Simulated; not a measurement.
Consider this model of amorphous Si30N42 on fcc Rh (111). Atoms 1 to 48 are the crystal's; the lateral cell is the crystal's, and c was relaxed. No test for moments was run.

```yaml
crystal:
  lattice:
    - [8.12466, 0.00000, 0.00000]
    - [0.00000, 9.38155, 0.00000]
    - [0.00000, 0.00000, 20.14406]
  atoms:
    - { symbol: Rh, position: [0.99136, 0.16100, 0.01526] }
    - { symbol: Rh, position: [0.16196, 0.40382, 0.01331] }
    - { symbol: Rh, position: [0.00265, 0.66065, 0.01902] }
    - { symbol: Rh, position: [0.15923, 0.91578, 0.01361] }
    - { symbol: Rh, position: [0.33259, 0.16383, 0.01822] }
    - { symbol: Rh, position: [0.49512, 0.41270, 0.02002] }
    - { symbol: Rh, position: [0.33115, 0.66154, 0.98956] }
    - { symbol: Rh, position: [0.48708, 0.91729, 0.02094] }
    - { symbol: Rh, position: [0.65979, 0.16561, 0.01940] }
    - { symbol: Rh, position: [0.82803, 0.42151, 0.00742] }
    - { symbol: Rh, position: [0.65858, 0.66376, 0.02405] }
    - { symbol: Rh, position: [0.82441, 0.91392, 0.02093] }
    - { symbol: Rh, position: [0.16112, 0.08312, 0.12533] }
    - { symbol: Rh, position: [0.99777, 0.33024, 0.12317] }
    - { symbol: Rh, position: [0.16959, 0.58034, 0.12422] }
    - { symbol: Rh, position: [0.99736, 0.83151, 0.12537] }
    - { symbol: Rh, position: [0.49999, 0.08467, 0.12891] }
    - { symbol: Rh, position: [0.33129, 0.33132, 0.12646] }
    - { symbol: Rh, position: [0.49546, 0.58103, 0.12820] }
    - { symbol: Rh, position: [0.32925, 0.83106, 0.12577] }
    - { symbol: Rh, position: [0.83129, 0.08291, 0.12908] }
    - { symbol: Rh, position: [0.67111, 0.33323, 0.12255] }
    - { symbol: Rh, position: [0.83505, 0.57980, 0.12509] }
    - { symbol: Rh, position: [0.66189, 0.83084, 0.12987] }
    - { symbol: Rh, position: [0.99715, 0.99928, 0.23508] }
    - { symbol: Rh, position: [0.16425, 0.24979, 0.23393] }
    - { symbol: Rh, position: [0.99779, 0.49815, 0.23456] }
    - { symbol: Rh, position: [0.16605, 0.74642, 0.23784] }
    - { symbol: Rh, position: [0.33366, 0.99865, 0.23141] }
    - { symbol: Rh, position: [0.50427, 0.25127, 0.23533] }
    - { symbol: Rh, position: [0.33057, 0.49955, 0.23487] }
    - { symbol: Rh, position: [0.49649, 0.74676, 0.23791] }
    - { symbol: Rh, position: [0.66155, 0.00253, 0.23768] }
    - { symbol: Rh, position: [0.83328, 0.24919, 0.23591] }
    - { symbol: Rh, position: [0.66719, 0.49665, 0.23473] }
    - { symbol: Rh, position: [0.83369, 0.74894, 0.23410] }
    - { symbol: Rh, position: [0.00101, 0.17394, 0.36358] }
    - { symbol: Rh, position: [0.16363, 0.41729, 0.34122] }
    - { symbol: Rh, position: [0.99574, 0.66670, 0.34761] }
    - { symbol: Rh, position: [0.16575, 0.92076, 0.34279] }
    - { symbol: Rh, position: [0.33570, 0.16876, 0.33977] }
    - { symbol: Rh, position: [0.49386, 0.41539, 0.34223] }
    - { symbol: Rh, position: [0.31896, 0.65453, 0.35309] }
    - { symbol: Rh, position: [0.49634, 0.91448, 0.34457] }
    - { symbol: Rh, position: [0.66570, 0.16800, 0.36064] }
    - { symbol: Rh, position: [0.83017, 0.41696, 0.34762] }
    - { symbol: Rh, position: [0.66588, 0.66105, 0.34486] }
    - { symbol: Rh, position: [0.82399, 0.91498, 0.34075] }
    - { symbol: Si, position: [0.28676, 0.04077, 0.64452] }
    - { symbol: Si, position: [0.41825, 0.73765, 0.64805] }
    - { symbol: Si, position: [0.91694, 0.88645, 0.79295] }
    - { symbol: Si, position: [0.32032, 0.97981, 0.81046] }
    - { symbol: Si, position: [0.51645, 0.40085, 0.79040] }
    - { symbol: Si, position: [0.13176, 0.39248, 0.74393] }
    - { symbol: Si, position: [0.45075, 0.20787, 0.71419] }
    - { symbol: Si, position: [0.90154, 0.05064, 0.60310] }
    - { symbol: Si, position: [0.61175, 0.82786, 0.89700] }
    - { symbol: Si, position: [0.12670, 0.29378, 0.59226] }
    - { symbol: Si, position: [0.80358, 0.28318, 0.51023] }
    - { symbol: Si, position: [0.80879, 0.75624, 0.65987] }
    - { symbol: Si, position: [0.29612, 0.54823, 0.53410] }
    - { symbol: Si, position: [0.08777, 0.21017, 0.85951] }
    - { symbol: Si, position: [0.53180, 0.70150, 0.44788] }
    - { symbol: Si, position: [0.13481, 0.70554, 0.76310] }
    - { symbol: Si, position: [0.97561, 0.51037, 0.60255] }
    - { symbol: Si, position: [0.65231, 0.02319, 0.47071] }
    - { symbol: Si, position: [0.46147, 0.25882, 0.55423] }
    - { symbol: Si, position: [0.36288, 0.27126, 0.91340] }
    - { symbol: Si, position: [0.80528, 0.03207, 0.88676] }
    - { symbol: Si, position: [0.64601, 0.55322, 0.55947] }
    - { symbol: Si, position: [0.64555, 0.51876, 0.88635] }
    - { symbol: Si, position: [0.00896, 0.83706, 0.43465] }
    - { symbol: Si, position: [0.51530, 0.72428, 0.76567] }
    - { symbol: Si, position: [0.31518, 0.99337, 0.47001] }
    - { symbol: Si, position: [0.82234, 0.18315, 0.74506] }
    - { symbol: Si, position: [0.05491, 0.82453, 0.91407] }
    - { symbol: Si, position: [0.11162, 0.81083, 0.57277] }
    - { symbol: Si, position: [0.04522, 0.50686, 0.88036] }
    - { symbol: N, position: [0.35068, 0.60828, 0.45591] }
    - { symbol: N, position: [0.28615, 0.12772, 0.86068] }
    - { symbol: N, position: [0.80688, 0.03995, 0.80059] }
    - { symbol: N, position: [0.13351, 0.86395, 0.82147] }
    - { symbol: N, position: [0.32454, 0.69949, 0.72559] }
    - { symbol: N, position: [0.69774, 0.64951, 0.49087] }
    - { symbol: N, position: [0.11721, 0.62755, 0.56726] }
    - { symbol: N, position: [0.84448, 0.47527, 0.90365] }
    - { symbol: N, position: [0.43364, 0.17536, 0.63098] }
    - { symbol: N, position: [0.62889, 0.36951, 0.53995] }
    - { symbol: N, position: [0.94466, 0.76873, 0.72931] }
    - { symbol: N, position: [0.11995, 0.65093, 0.92609] }
    - { symbol: N, position: [0.08139, 0.40880, 0.66153] }
    - { symbol: N, position: [0.28854, 0.36396, 0.54654] }
    - { symbol: N, position: [0.00843, 0.26011, 0.78165] }
    - { symbol: N, position: [0.49282, 0.88765, 0.44977] }
    - { symbol: N, position: [0.19982, 0.08467, 0.40803] }
    - { symbol: N, position: [0.60572, 0.78044, 0.68915] }
    - { symbol: N, position: [0.11484, 0.11295, 0.60352] }
    - { symbol: N, position: [0.84493, 0.83164, 0.87325] }
    - { symbol: N, position: [0.48674, 0.85725, 0.82733] }
    - { symbol: N, position: [0.63111, 0.27051, 0.75115] }
    - { symbol: N, position: [0.33714, 0.04781, 0.73064] }
    - { symbol: N, position: [0.34109, 0.35415, 0.74794] }
    - { symbol: N, position: [0.82203, 0.11176, 0.67154] }
    - { symbol: N, position: [0.56399, 0.66413, 0.93102] }
    - { symbol: N, position: [0.79447, 0.58847, 0.62245] }
    - { symbol: N, position: [0.91866, 0.86355, 0.60262] }
    - { symbol: N, position: [0.45323, 0.60887, 0.58898] }
    - { symbol: N, position: [0.96110, 0.36567, 0.54893] }
    - { symbol: N, position: [0.51710, 0.36963, 0.87667] }
    - { symbol: N, position: [0.14681, 0.88722, 0.49662] }
    - { symbol: N, position: [0.59772, 0.57182, 0.80132] }
    - { symbol: N, position: [0.95326, 0.13654, 0.91469] }
    - { symbol: N, position: [0.46107, 0.11221, 0.50189] }
    - { symbol: N, position: [0.09363, 0.54177, 0.79659] }
    - { symbol: N, position: [0.28967, 0.86832, 0.61609] }
    - { symbol: N, position: [0.79127, 0.10421, 0.53070] }
    - { symbol: N, position: [0.64510, 0.98933, 0.93962] }
    - { symbol: N, position: [0.81742, 0.91390, 0.43875] }
    - { symbol: N, position: [0.82381, 0.27481, 0.41962] }
    - { symbol: N, position: [0.16631, 0.36089, 0.90267] }
```

All values below come from PBE, scalar-relativistic without spin-orbit coupling (plane waves to 420 eV, PAW).

The film was packed at random, melted and quenched on the CHGNet potential while the crystal's atoms were held, annealed with the faces free, and all was then relaxed with DFT. N atoms were pushed apart under 1.9 Å during the dynamics, to hinder bonds among them. The hot cell started wider than the set density and was brought back towards it in steps. It is the lowest in DFT energy of 8 quenches. It is a model cell: composition and starting density were chosen by hand. No dispersion term was used.

Cut-offs for bonds: Rh-Rh 3.12 Å, Rh-Si 2.78 Å, Rh-N 2.56 Å, Si-Si 2.60 Å, Si-N 2.14 Å, N-N 1.70 Å. Two cations that share two anions don't count as bonded, nor two that share one unless they lie closer than Rh-Rh 3.04 Å, Rh-Si 2.71 Å, Si-Si 2.38 Å.

Problem. Which bonds join crystal and film, and how many per nm² of interface (two interfaces a cell)?

Solution. Rh-N: 19 (12.5 per nm²), Rh-Si: 10 (6.6 per nm²).

Problem. Give the coordination and bond lengths of the film's atoms.

Solution. 
```yaml
Mean coordination of Si by anions: 3.83 (1 with 2, 3 with 3, 26 with 4); 10 close contacts or bonds to cations besides
Mean coordination of N: 3.19 (2 with 2, 31 with 3, 8 with 4, 1 with 5)
Mean Si-N bond: 1.763 Å (spread 0.058 Å, 115 counted)
Bond angle at Si: mean 107.7°, spread 17.1°
Bond angle at N: mean 114.3°, spread 20.7°
```
